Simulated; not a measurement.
A structure of (Ti,Zr)O2 alloy cell TiZrO4 (anatase start) off equilibrium:

```xyz
24
Lattice="1.9269 -2.0032 -5.2259 -7.7295 0.0000 -0.0074 0.0000 8.0128 0.0000" Properties=species:S:1:pos:R:3 pbc="T T T"
Ti    -3.8425    -0.0001     0.1502
Zr    -0.0584     0.0000    -0.0179
Ti    -3.8425     4.0062     0.1502
Zr    -0.0584     4.0064    -0.0179
Ti    -1.9573     0.0004    -2.7696
Zr    -5.7415     0.0000    -2.6015
Ti    -1.9573     4.0067    -2.7696
Zr    -5.7414     4.0064    -2.6015
O     -2.0711     0.0000    -0.3883
O     -5.6768     0.0000    -0.4733
O     -2.0711     4.0064    -0.3882
O     -5.6768     4.0064    -0.4733
O     -1.9134     6.0094    -3.1698
O     -5.8582     6.0096    -3.0936
O     -1.9134     2.0031    -3.1698
O     -5.8582     2.0032    -3.0936
O     -0.1230     4.0063    -2.1462
O     -3.7287     4.0063    -2.2312
O     -0.1230     0.0000    -2.1462
O     -3.7287    -0.0001    -2.2312
O     -1.9596     0.0000    -4.6756
O     -5.7442     0.0000    -4.7591
O     -1.9596     4.0064    -4.6756
O     -5.7442     4.0064    -4.7591
```

The numbers are results of PBE (plane waves to 420 eV, PAW), not measurements. No spin–orbit coupling; the runs are not spin-polarised. Its k-point mesh 5×3×3, Fermi–Dirac width 0.01 eV.

### Question
What forces act on the atoms (eV/Å, in the order given), and what is the pressure?

### Answer
```json
[
 {"atom": "Ti1", "Fx": "0.120", "Fy": "0.000", "Fz": "-0.036"},
 {"atom": "Zr2", "Fx": "-0.068", "Fy": "0.000", "Fz": "0.142"},
 {"atom": "Ti3", "Fx": "0.120", "Fy": "0.000", "Fz": "-0.036"},
 {"atom": "Zr4", "Fx": "-0.068", "Fy": "0.000", "Fz": "0.142"},
 {"atom": "Ti5", "Fx": "-0.120", "Fy": "0.000", "Fz": "0.036"},
 {"atom": "Zr6", "Fx": "0.068", "Fy": "0.000", "Fz": "-0.142"},
 {"atom": "Ti7", "Fx": "-0.120", "Fy": "0.000", "Fz": "0.036"},
 {"atom": "Zr8", "Fx": "0.068", "Fy": "0.000", "Fz": "-0.142"},
 {"atom": "O9", "Fx": "0.143", "Fy": "0.000", "Fz": "-0.055"},
 {"atom": "O10", "Fx": "-0.249", "Fy": "0.000", "Fz": "-0.174"},
 {"atom": "O11", "Fx": "0.143", "Fy": "0.000", "Fz": "-0.055"},
 {"atom": "O12", "Fx": "-0.249", "Fy": "0.000", "Fz": "-0.174"},
 {"atom": "O13", "Fx": "-0.001", "Fy": "0.000", "Fz": "0.027"},
 {"atom": "O14", "Fx": "0.039", "Fy": "0.000", "Fz": "-0.045"},
 {"atom": "O15", "Fx": "-0.001", "Fy": "0.000", "Fz": "0.027"},
 {"atom": "O16", "Fx": "0.039", "Fy": "0.000", "Fz": "-0.045"},
 {"atom": "O17", "Fx": "0.249", "Fy": "0.000", "Fz": "0.174"},
 {"atom": "O18", "Fx": "-0.143", "Fy": "0.000", "Fz": "0.055"},
 {"atom": "O19", "Fx": "0.249", "Fy": "0.000", "Fz": "0.174"},
 {"atom": "O20", "Fx": "-0.143", "Fy": "0.000", "Fz": "0.055"},
 {"atom": "O21", "Fx": "0.001", "Fy": "0.000", "Fz": "-0.027"},
 {"atom": "O22", "Fx": "-0.039", "Fy": "0.000", "Fz": "0.045"},
 {"atom": "O23", "Fx": "0.001", "Fy": "0.000", "Fz": "-0.027"},
 {"atom": "O24", "Fx": "-0.039", "Fy": "0.000", "Fz": "0.045"}
]
```

Pressure: -2.22 GPa.
